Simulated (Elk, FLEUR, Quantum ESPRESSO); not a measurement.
Eu2PI (R-3m, 4 atoms in the cell) computed with different codes at matched settings

Self-consistent single point.

```xyz
4
Lattice="2.1983 1.2692 7.6130 -2.1983 1.2692 7.6130 0.0000 -2.5384 7.6130" Properties=species:S:1:pos:R:3 pbc="T T T"
Eu     0.0000     0.0000    17.5246
Eu     0.0000     0.0000     5.3145
P      0.0000     0.0000    11.4195
I      0.0000     0.0000     0.0000
```
Moments meant for the start (each program seeds them in its own way; μB, in the order of the atoms Eu Eu P I): 7.0 7.0 0.0 0.0.

All programs got the same cell, k-point mesh and kind of occupations, and the same starting moments (in Quantum ESPRESSO's words: occupations = smearing; smearing = gaussian; degauss = 0.019992 Ry; nspin = 2; K_POINTS = automatic 5 5 5 0 0 0); potentials, basis and cutoffs are each program's usual ones.

```
code                                                                                        model  largest force (eV/Å)  size of the net moment (μB/atom)           cutoff
----------------  -------------------------------------------------------------------------------  --------------------  --------------------------------  ---------------
Quantum ESPRESSO                             PBEsol, SSSP 1.1.2 efficiency (PBE) pseudopotentials                 0.401                              2.50            50 Ry
Elk               PBEsol, all-electron FP-LAPW, Elk's shipped species files, default APW+lo basis                     –                              3.49         rgkmax 7
FLEUR                             PBEsol, all-electron FLAPW (FLEUR), scalar-relativistic valence                 0.135                              3.48  Kmax 3.9 1/bohr
```

A dash marks a value that a program does not give, or that is left out as unsure.

The spread over the programs that give each value: largest force within 0.266 eV/Å; size of the net moment within 0.99 μB/atom.

The starting cell comes from a database of computed structures (which also holds hypothetical and non-ambient phases and stackings), without a prior relaxation at this level. Its lattice was rescaled by a random factor within 2.5 % of one. On Quantum ESPRESSO's run: Spin-orbit coupling is off. The magnetic order is the one reached from the typed start; others were not searched systematically. With U or open f shells several self-consistent states can exist. The f electrons are in the valence without U or exact exchange, which can misplace them near the Fermi level. Spin-orbit terms, which matter for f shells, are left out. The pressure is about -6 GPa, so the cell is away from the equilibrium volume of the state that this run reached.

Problem. Why do the programs differ, and what cannot be compared?

Solution. Above all, Quantum ESPRESSO's run ended in another magnetic state than those of Elk and FLEUR, as its much smaller net moment shows: 10.0 μB per cell, against nearly 14 in Elk and FLEUR, as expected for two Eu²⁺ ions with parallel 4f⁷ shells. The gap in the largest force therefore can't be put down to potentials or basis alone. Between runs in the same state, smaller differences can come from the potentials, where these differ, and from what each basis and cutoff leave unconverged. The valence holds different numbers of electrons (Quantum ESPRESSO 46, FLEUR 56). The zero of total energies and Fermi levels follows the potentials and each program's conventions, so they are not compared here. Elk and FLEUR treat all electrons, but the usual bases taken here (sphere radii, linearisation, local orbitals, empty states) were not tested for convergence, so the values are no reference for the others. Site moments depend on each program's spheres or projections; the total moment of the cell does not.

Left out of this page: unnamed code (with a known weakness of the program).
